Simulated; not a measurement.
A user runs the unnamed code on VBrO (Pmmn, 6 atoms in the cell) and asks whether the run is sound. The aim is a self-consistent single point with DFT, PBEsol+U, plane waves, PAW files made with PBE.

Input as run:

Unnamed-code input:
```yaml
# VBrO
crystal:
  lattice:
    - [3.513219, 0.000000, 0.000000]
    - [0.000000, 3.870526, 0.000000]
    - [0.000000, 0.000000, 8.921171]
  atoms:
    - { symbol: V, position: [0.500000, 0.500000, 0.396720], spin: 2.0 }
    - { symbol: V, position: [0.000000, 0.000000, 0.603280], spin: 2.0 }
    - { symbol: Br, position: [0.000000, 0.500000, 0.184040] }
    - { symbol: Br, position: [0.500000, 0.000000, 0.815960] }
    - { symbol: O, position: [0.500000, 0.000000, 0.462560] }
    - { symbol: O, position: [0.000000, 0.500000, 0.537440] }
basis:
  ecutwfc: 105.0
kpoints:
  mp_grid: { grid: [7, 6, 3] }
hamiltonian:
  xc: pbesol
  pseudopotentials: { paw: { folder: ./paw }, kind: paw }
  hubbard:
    sites:
      - { species: V, l: d, u_eff: 3.25 }
    projectors: ortho-atomic
magnetization:
  spin_polarized: true
scf:
  occupations: { method: gaussian, width: 0.05 }
output:
  forces: true
  eigenvalues: true
  stress: true
```

The program printed (abridged):

```
   [... lines left out ...]
Symmetry: 8 space group operations
Space group: Pmmn (ITA 59), of the structure as read, at distance tolerance 5.0e-5 Å
Magnetic group: BNS 59.405 (UNI 503), of the structure as read, at distance tolerance 5.0e-5 Å
k-points: 32 of 126
PAW frozen core: V, regenerated for the run's functional, and the local potential with it
PAW frozen core: Br, regenerated for the run's functional, and the local potential with it
PAW frozen core: O, regenerated for the run's functional, and the local potential with it
Initial density: superposition of atomic densities (chi_scale 0.1, normalization cell, long waves kept (reshape's long-wave potential 0.07 eV rms))
Starting moments: Σ|m| = 4 μB on 2 of 6 sites
Initial wavefunctions: pseudopotential atomic-orbital guess
Eigensolver: davidson
Functional: x = pbesol(κ = 0.804, μ = 0.12345679012345678), c = pbesol(β = 0.046)
SCF iter   1: F=—  HF=-12179.917268 eV  |F-HF|=—  |Δ(HF+E_count)|=         —  Δρ=2.50e-1 (↑2.50e-1 ↓1.72e-1)  dr2=1.35e2  dr2_m=3.72e0  M=3.603 μB ∫|m|=3.849 μB  β_m=0.30  ethr=3.10e-3  ⟨swp⟩=7.0  Hψ=8934  notcnv=0
all-band conjugate gradients solve this SCF's bands
preconditioner: auto → Kerker (q_TF=auto, 2.369 Å⁻¹)
   [... lines left out ...]
SCF iter  15: F=—  HF=-12104.197274 eV  |F-HF|=—  |Δ(HF+E_count)|=   8.06e-8  Δρ=8.16e-6 (↑8.16e-6 ↓3.20e-6)  dr2=2.99e-7  dr2_m=1.08e-8  M=4.000 μB ∫|m|=5.109 μB  β_m=1.00  ethr=2.30e-9  ⟨swp⟩=2.1  Hψ=2689  notcnv=0  defer=109
SCF iter  16: F=-12104.197274 eV  HF=-12104.197274 eV  |F-HF|=1.08e-8  |Δ(HF+E_count)|=   5.43e-8  Δρ=2.32e-6 (↑2.32e-6 ↓1.01e-6)  dr2=2.82e-8  dr2_m=1.47e-9  M=4.000 μB ∫|m|=5.109 μB  ethr=1.92e-10  ⟨swp⟩=10.3  Hψ=8599  notcnv=0
SCF 1 converged in 16 iterations: F = -12104.197274 eV  dr2 = 2.82e-8
Crystal: 6 atoms, lattice volume = 121.310 Å³
Symmetry: 4 space group operations
k-points: 44 of 126
Initial density: read from a saved state, or passed on in memory by an earlier SCF of this step, an earlier step, the calling program or the single point that …
Starting moments: Σ|m| = 4 μB on 2 of 6 sites; this step starts from the density that it was given
Initial wavefunctions: those read from a saved state, or passed on in memory by an earlier step or the calling program
iter 1 solved again at ethr=5.42e-11 eV; its pass at ethr=1.92e-6 eV (dr2=2.82e-8 eV) is discarded
   [... lines left out ...]
preconditioner: auto → Kerker (q_TF=auto, 2.369 Å⁻¹)
spin=Collinear: Kerker preconditioning applied to the charge; magnetization (m = ρ↑ − ρ↓) channel mixes plain (no charge-response kernel on spin).
Crystal: 6 atoms, lattice volume = 121.310 Å³
preconditioner: auto → Kerker (q_TF=auto, 2.369 Å⁻¹)
spin=Collinear: Kerker preconditioning applied to the charge; magnetization (m = ρ↑ − ρ↓) channel mixes plain (no charge-response kernel on spin).
preconditioner: auto → Resta (q_TF=auto, 2.369 Å⁻¹)
spin=Collinear: Resta preconditioning applied to the charge; magnetization (m = ρ↑ − ρ↓) channel mixes plain (no charge-response kernel on spin).
Absolute magnetization: 5.1075 μB (∫|ρ↑−ρ↓|, with the PAW one-centre terms)
Free energy (F): -12104.197274 eV
Fermi energy:    6.332486 eV
   [... lines left out ...]
--- Stress (GPa, compression-positive) ---
        4.854312       0.000000       0.000000
        0.000000     -28.560655       0.000000
        0.000000       0.000000     -10.856014
  P = ⅓ Tr σ = -11.5208 GPa (-115.208 kbar)
  The stress holds the Pulay correction. Without it, at fixed plane waves, as pw.x and ABINIT print it: P = -601.5072 GPa
Occupation matrices written to occupation_matrices
```

**Question.** Can these results be used? Check the input.

**Answer.** The run is not sound. The fault is a basis or grid far too coarse for these potentials. The error of an incomplete plane-wave basis or grid does not cancel at such settings. To fix it, restore the cutoff that the potentials need and check convergence. The run converged in 24 iterations without an error; against the sound input the free energy rises by 43.6 eV/atom, the pressure goes from -6.40 to -11.52 GPa, the largest force goes from 0.581 to 3.618 eV/Å, no clean gap remains on the mesh (levels overlap or are partly filled), against 1.46 eV before and the size of the net moment stays at 0.67 μB/atom. At a fixed set of plane waves, without the program's Pulay estimate, the pressure is -601.51 GPa against -6.59 GPa.

The sound input it was made from differs as follows (other fixes are possible):
```diff
-  ecutwfc: 105.0
+  ecutwfc: 420.0
```

With that input, the run converged in 28 iterations: free energy E − TS (on the zero of these files) -12365.6511 eV; top of the valence band (on the code's own zero) 4.81 eV; gap on the k-point mesh 1.46 eV; pressure -6.40 GPa; largest force (vector length) 0.581 eV/Å (DFT, PBEsol+U, plane waves, PAW files made with PBE).

On the sound input: the starting cell comes from a database of computed structures (which also holds hypothetical and non-ambient phases and stackings), without a prior relaxation at this level. Its lattice was rescaled by a random factor within 2.5 % of one. The magnetic order is the one reached from the typed start; others were not searched systematically. With U or open f shells several self-consistent states can exist. With a pressure of about -6 GPa the cell is away from its equilibrium volume at this level. The unnamed code's pressure includes its estimate of the finite-basis (Pulay) stress.

These are the values that this program gave, and no reference: magnets with a U can end in a higher state.
